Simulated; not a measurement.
## CsSnI3 under a change: tensor shear ε_xy = +1.00 %

The parent structure is CsSnI3 in the cubic perovskite structure (space group Pm-3m, No. 221; a = 6.271 Å). Axes: x, y, z lie along the cube axes.

It is then changed as follows: tensor shear ε_xy = +1.00 % (engineering shear γ = 0.0200), atoms relaxed at fixed cell.

Calculations: PBE, PAW, 420 eV (no spin-orbit coupling). k-mesh 6×6×6 (Γ-centred); smearing 0.05 eV (Fermi–Dirac).

The space group goes from Pm-3m (No. 221) to Cmmm (No. 65) and the shortest interatomic distance stays 313.6 pm. The energy is nearly the same and the pressure (mean of the normal stresses, compression positive) remains 0.11 GPa. The band gap drops by 0.02 eV (0.45 eV → 0.43 eV) and the gap character is direct at T. The hole mass is still 0.048 mₑ (at R) and the valley order (the lowest conduction-band minima on the path, energy above the VBM, named in the base's zone) changes from R along ⟨111⟩ 0.45 eV to R along [111] 0.43 eV; M along [101] 0.88 eV. The stress (xx, yy, zz, yz, xz, xy; compression positive) comes out as (0.11, 0.11, 0.11, 0.00, 0.00, -0.09) GPa.

Final structure:

```
CsSnI3
1.0
    6.27131     0.06271     0.00000
    0.06271     6.27131     0.00000
    0.00000     0.00000     6.27131
Cs Sn I
1 1 3
Cartesian
  0.00000   0.00000   0.00000
  3.16701   3.16701   3.13566
  3.13566   0.03136   3.13566
  0.03136   3.13566   3.13566
  3.16701   3.16701   0.00000
```

With I present, leaving out spin-orbit coupling can change the band edges. The cells carry an imposed strain or load. Effective masses come from finite differences of ±0.01 Å⁻¹. No phonon test of stability was made. Many cubic perovskites are stable only at high temperature; tilts and polar distortions were not tested. Labels are those of the standard path for the cell's own space group.
